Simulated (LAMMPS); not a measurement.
Pressure dependence of liquid HgTe at 1240 K, from the melt.

Level of theory: classical MD, pair style sw, file CdTeZnSeHgS0.sw (LAMMPS).

```json
[
 {"P (GPa)": "0", "state": "liquid", "volume": "37.13 ± 0.05 Å³/atom", "coordination number of Hg by Te": "3.50 (counted to 3.78 Å)", "self-diffusion coefficient of Hg (not corrected for cell size)": "(7.2 ± 0.2) × 10^-5 cm²/s"},
 {"P (GPa)": "2", "state": "liquid", "volume": "31.294 ± 0.007 Å³/atom", "coordination number of Hg by Te": "4.65 (counted to 3.90 Å)", "self-diffusion coefficient of Hg (not corrected for cell size)": "(5.57 ± 0.07) × 10^-5 cm²/s"},
 {"P (GPa)": "5", "state": "liquid", "volume": "29.113 ± 0.004 Å³/atom", "coordination number of Hg by Te": "7.30 (counted to 4.62 Å)", "self-diffusion coefficient of Hg (not corrected for cell size)": "(3.65 ± 0.07) × 10^-5 cm²/s"}
]
```

Coordination numbers are counted to the first minimum of each run's own Hg–Te pair distribution. That radius widens from 3.90 to 4.62 Å between 2 and 5 GPa, so much of the rise in coordination there comes from the wider count and isn't a measure of compression.

Caution: a run this short can hold a crystal over, or a liquid under, the potential's own melting point, which these runs don't give.

Caution: the real compound melts congruently only under the pressure of its own vapour and loses its more volatile element when open.

States go by the mean squared displacement: a species diffuses where it passes 1.5 Å², still rises and gives D over 1e-6 cm²/s; a crystal has left its structure where atoms lie 0.35 Å off their sites on average or a cubic box changes its shape by 3 %, or the axial ratios of another lie 8 % off the starting cell's, which the potential's own relaxation can also do.

Errors of D are the spread over four groups of atoms in one short run; a floor of about 5 %, a picked value, is safer.

Uncertainties are statistical and leave out the potential's own error.
